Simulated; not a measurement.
Functionals compared on H on the 1x1 (101) surface of tetragonal ZrO2 (a metastable polymorph) (cut with top plane O), one in a 2x1 cell, started below the surface at the site 'over Zr at depth 1.0 Å' but relaxed out of it, ending about 1.3 Å above the mean of the top host atoms and 2.2 Å from the nearest Zr, in the program (plane waves, PAW). The structure was relaxed with PBE; the other rows are single points on it, each with its references at the same level. Cutoff 420 eV (500 eV for r2SCAN). The points keep PBE's geometry, so the relaxation of a polaron and the settling of charge on one site are left out. HSE06 used the coarser mesh 2x3x1.

Host crystal: tetragonal ZrO2, with a band gap (PBE, scalar-relativistic without spin-orbit coupling).

Set-up: 37 atoms, 7.6 Å thick at the start under the adsorbate (thin: gaps and levels are the slab's own); mesh 3x3x1; 0.01 eV smearing; dipole correction on; 16 atoms held, the rest relaxed; symmetry of the start imposed; spin-polarised, ending with about 1.0 μB a cell; orders that need a larger cell were not tried, no spin-orbit, no U, no dispersion correction. It is one chosen start, not shown to be the lowest state of the adsorbate. These notes are the PBE run's. r2SCAN: The program's check for a lower electronic state was not made. HSE06: The program's check for a lower electronic state was not made. Adsorption energies are against ½ H2(g). A negative adsorption energy means that the adsorbate is more stable on the surface than in its reference.

```json
[
 {"functional": "PBE", "adsorption energy (eV)": "2.14", "magnetic moment of the cell (μB)": "1.00"},
 {"functional": "RPBE", "adsorption energy (eV)": "2.25", "magnetic moment of the cell (μB)": "1.00"},
 {"functional": "r2SCAN", "adsorption energy (eV)": "2.11", "magnetic moment of the cell (μB)": "1.00"},
 {"functional": "HSE06", "adsorption energy (eV)": "2.23", "magnetic moment of the cell (μB)": "1.00"}
]
```

The program is an electronic-structure code.
